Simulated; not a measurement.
Consider the following.

End structure of a constructed model of the (111) surface of fcc Ag, a layer of In in place of the second plane (bottom of the slab: a bare face, its two planes held):

```yaml
crystal:
  lattice:
    - [2.93338, 0.00000, 0.00000]
    - [-1.46669, 2.54038, 0.00000]
    - [0.00000, 0.00000, 28.00000]
  atoms:
    - { symbol: Ag, position: [0.33333, 0.66667, 0.28679] }
    - { symbol: Ag, position: [0.66667, 0.33333, 0.37233] }
    - { symbol: Ag, position: [0.00000, 0.00000, 0.45741] }
    - { symbol: Ag, position: [0.33333, 0.66667, 0.54289] }
    - { symbol: In, position: [0.66667, 0.33333, 0.63716] }
    - { symbol: Ag, position: [0.00000, 0.00000, 0.73271] }
```

Model: 6-atom slab, 11.9 Å thick at the start with caps and adatoms (thin: gaps and levels are the slab's own), 15x15x1 mesh, Fermi-Dirac 0.1 eV, dipole correction, 2 atoms held, the rest relaxed; held to the start's symmetry, so lower structures may exist; no spin, no spin-orbit, no U. In PBE it is, or lies within 0.01 eV a 1x1 cell of, the lowest of the 2 structures of its composition computed so far; larger cells were not tried.

Task: What work function of the top face does the program with PBE give?

Result: 4.65 eV
